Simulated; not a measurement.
Al under a change: Y on a Al site, symmetric start

Consider an 8-atom supercell of Al in the fcc (Cu type) structure (space group Fm-3m, No. 225; a = 3.992 Å) at its relaxed geometry.

The change: one Al atom is replaced by Y, atoms relaxed at fixed cell.

The values are results of Kohn–Sham DFT with the r2SCAN functional, run with PAW and 500 eV plane waves, no spin-orbit coupling, not measurements. k-mesh 7×7×7 (Γ-centred); smearing 0.05 eV (Fermi–Dirac).

```json
{
 "pressure": "11.9 GPa (base -0.3 GPa)",
 "energy_gained_by_relaxation": "0.00 eV",
 "largest_displacement_of_a_host_atom_from_its_site_in_the_perfect_cell": "0.00 Å",
 "mean_distance_from_the_defect_site_to_its_nearest_host_atoms": "2.82 Å (base 2.82 Å)"
}
```

In so small a cell the defect repeats every few ångströms: this is an ordered compound, not a dilute defect. The defect started on the symmetric site and kept its symmetry, so it may sit on a saddle. In this cell symmetry cancels the force on every atom, so the zero relaxation and the unchanged distance are forced by the cell and don't show that Y fits the Al site; the misfit shows in the pressure. The final runs are not spin-polarised. The defect cell is not spin-polarised.
